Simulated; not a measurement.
Electronic density of states of amorphous In9Ga9Zn9O38Si, density 5.71 g/cm³, on a 2×2×2 Γ-centred mesh with a Gaussian width of 0.1 eV; energies count from the Fermi level, whose place inside the gap is arbitrary. Cell and mesh are small, so fine structure isn't converged. All values below come from PBE, scalar-relativistic without spin-orbit coupling (plane waves to 420 eV, PAW). Sampling: a 2×2×2 Γ-centred mesh; Fermi-Dirac width 0.02 eV; no spin polarisation. At PBE the levels at the filled edge of the gap are localised (band-tail or defect states).

A CHGNet melt-quench gave the starting glass, which DFT then relaxed. O atoms were pushed apart under 1.9 Å during the dynamics, to hinder bonds among them. The hot cell started wider than the set density and was brought back towards it in steps. It is the lowest in DFT energy of 2 quenches. It is a model cell: composition and starting density were chosen by hand, and all elements were melted together. No dispersion term was used. Its density started from a set value of 5.71 and ended at 5.71 g/cm³. The simulated quench (nominally 210 K/ps over its main leg) is rapid and tends to freeze in more defects than a deposited or slowly cooled glass has. Values belong to this one cell and scatter from quench to quench. The volume was held where the preparation left it, at a PBE pressure of -0.8 GPa (tension). Stress components on the final sampling reach 2.2 GPa.

(E - EF (eV), states/(eV atom)): (-12.00, 0.03); (-11.90, 0.00); (-11.80, 0.00); (-11.70, 0.00); (-11.60, 0.00); (-11.50, 0.00); (-11.40, 0.00); (-11.30, 0.00); (-11.20, 0.00); (-11.10, 0.00); (-11.00, 0.00); (-10.90, 0.00); (-10.80, 0.00); (-10.70, 0.00); (-10.60, 0.00); (-10.50, 0.00); (-10.40, 0.00); (-10.30, 0.00); (-10.20, 0.00); (-10.10, 0.00); (-10.00, 0.00); (-9.90, 0.00); (-9.80, 0.00); (-9.70, 0.00); (-9.60, 0.00); (-9.50, 0.00); (-9.40, 0.00); (-9.30, 0.00); (-9.20, 0.00); (-9.10, 0.00); (-9.00, 0.00); (-8.90, 0.00); (-8.80, 0.00); (-8.70, 0.00); (-8.60, 0.00); (-8.50, 0.00); (-8.40, 0.00); (-8.30, 0.00); (-8.20, 0.00); (-8.10, 0.00); (-8.00, 0.00); (-7.90, 0.00); (-7.80, 0.00); (-7.70, 0.00); (-7.60, 0.00); (-7.50, 0.03); (-7.40, 0.12); (-7.30, 0.13); (-7.20, 0.03); (-7.10, 0.00); (-7.00, 0.04); (-6.90, 0.19); (-6.80, 0.23); (-6.70, 0.27); (-6.60, 0.41); (-6.50, 0.38); (-6.40, 0.31); (-6.30, 0.36); (-6.20, 0.45); (-6.10, 0.58); (-6.00, 0.63); (-5.90, 0.64); (-5.80, 0.69); (-5.70, 0.82); (-5.60, 0.93); (-5.50, 0.93); (-5.40, 1.01); (-5.30, 1.17); (-5.20, 1.34); (-5.10, 1.56); (-5.00, 1.64); (-4.90, 1.46); (-4.80, 1.08); (-4.70, 0.77); (-4.60, 0.69); (-4.50, 0.66); (-4.40, 0.65); (-4.30, 0.69); (-4.20, 0.69); (-4.10, 0.62); (-4.00, 0.63); (-3.90, 0.67); (-3.80, 0.61); (-3.70, 0.59); (-3.60, 0.63); (-3.50, 0.62); (-3.40, 0.59); (-3.30, 0.63); (-3.20, 0.66); (-3.10, 0.61); (-3.00, 0.62); (-2.90, 0.64); (-2.80, 0.70); (-2.70, 0.72); (-2.60, 0.72); (-2.50, 0.71); (-2.40, 0.75); (-2.30, 0.79); (-2.20, 0.79); (-2.10, 0.74); (-2.00, 0.72); (-1.90, 0.82); (-1.80, 0.87); (-1.70, 0.88); (-1.60, 0.85); (-1.50, 0.85); (-1.40, 0.87); (-1.30, 0.88); (-1.20, 0.85); (-1.10, 0.87); (-1.00, 0.86); (-0.90, 0.81); (-0.80, 0.72); (-0.70, 0.62); (-0.60, 0.50); (-0.50, 0.29); (-0.40, 0.19); (-0.30, 0.09); (-0.20, 0.01); (-0.10, 0.00); (0.00, 0.00); (0.10, 0.00); (0.20, 0.00); (0.30, 0.02); (0.40, 0.01); (0.50, 0.00); (0.60, 0.00); (0.70, 0.00); (0.80, 0.00); (0.90, 0.00); (1.00, 0.00); (1.10, 0.00); (1.20, 0.00); (1.30, 0.00); (1.40, 0.02); (1.50, 0.06); (1.60, 0.04); (1.70, 0.05); (1.80, 0.04); (1.90, 0.01); (2.00, 0.04); (2.10, 0.06); (2.20, 0.06); (2.30, 0.09); (2.40, 0.08); (2.50, 0.07); (2.60, 0.08); (2.70, 0.07); (2.80, 0.04); (2.90, 0.05); (3.00, 0.08); (3.10, 0.11); (3.20, 0.09); (3.30, 0.10); (3.40, 0.13); (3.50, 0.16); (3.60, 0.21); (3.70, 0.25); (3.80, 0.22); (3.90, 0.13); (4.00, 0.11); (4.10, 0.15); (4.20, 0.22); (4.30, 0.22); (4.40, 0.21); (4.50, 0.18); (4.60, 0.18); (4.70, 0.22); (4.80, 0.28); (4.90, 0.29); (5.00, 0.28); (5.10, 0.29); (5.20, 0.28); (5.30, 0.23); (5.40, 0.28); (5.50, 0.32); (5.60, 0.32); (5.70, 0.33); (5.80, 0.34); (5.90, 0.31); (6.00, 0.31); (6.10, 0.31); (6.20, 0.28); (6.30, 0.28); (6.40, 0.33); (6.50, 0.32); (6.60, 0.28); (6.70, 0.25); (6.80, 0.27); (6.90, 0.34); (7.00, 0.32); (7.10, 0.30); (7.20, 0.35); (7.30, 0.37); (7.40, 0.36); (7.50, 0.30); (7.60, 0.33); (7.70, 0.39)

The level gap on this mesh is 0.70 eV; the broadening fills part of it in the curve. The small peak at 0.30 eV is the bottom of the strongly dispersive conduction band at Γ, not an isolated gap state. The empty stretch from 0.50 to 1.30 eV is an artefact of the coarse mesh, which samples that band next only well above its minimum; a denser mesh would fill it with a low, continuous density of states.
